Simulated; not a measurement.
Base system: NaI in the rock salt structure (space group Fm-3m, No. 225; a = 6.5281 Å). Axes: x, y, z lie along the cube axes.

Level of theory: PBE (PAW, spin-orbit coupling left out).

Base values:

The band gap comes out as 3.58 eV.

It is then changed as follows: tensile biaxial strain of 2.00 % in the plane normal to [001], as in epitaxy on a mismatched substrate; the out-of-plane cell vector and the atoms relax.

### Question
Estimate the effect on the in-plane stress.

### Answer
The mean in-plane stress (compression positive) comes out as -0.6 GPa.

### Question
Predict the new ratio −ε⊥/ε∥.

### Answer
The ratio −ε⊥/ε∥ amounts to 0.50.

### Question
How does this affect the band gap?

### Answer
The band gap decreases by 0.084 eV, from 3.58 eV to 3.49 eV.

Spin-orbit coupling, missing from the scalar runs, can matter with I. Whether these cells are dynamically stable was not tested.
